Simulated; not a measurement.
## CaSnF6, element substitutions

Start from CaSnF$_{6}$ (space group R-3, No. 148; a = 5.8647 Å, c = 14.6122 Å (hexagonal axes); a cell from a computed database, its experimental status unchecked).

Each row replaces one element on all its sites; cell and atoms are relaxed.

Computed with PBEsol, no spin-orbit coupling.

```json
[
 {"case": "base", "width of the top valence band": "0.15 eV", "shortest interatomic distance": "197.7 pm", "band gap": "5.66 eV"},
 {"case": "F → I", "width of the top valence band": "0.39 eV", "shortest interatomic distance": "288.7 pm", "band gap": "0.54 eV"},
 {"case": "F → Cl", "width of the top valence band": "0.13 eV", "shortest interatomic distance": "245.2 pm", "band gap": "2.77 eV"},
 {"case": "F → Br", "width of the top valence band": "[?]", "shortest interatomic distance": "[?]", "band gap": "[?]"}
]
```

Question: What belongs in the blanks?

Answer: 
- F → Br, width of the top valence band: 0.25 eV
- F → Br, shortest interatomic distance: 262.9 pm
- F → Br, band gap: 1.61 eV

Spin-orbit coupling, missing from the scalar runs, can matter with I. No phonon test of stability was made. As relaxed here, CaSnI6, CaSnCl6 and CaSnBr6 are hypothetical phases, not in the database extracts checked.
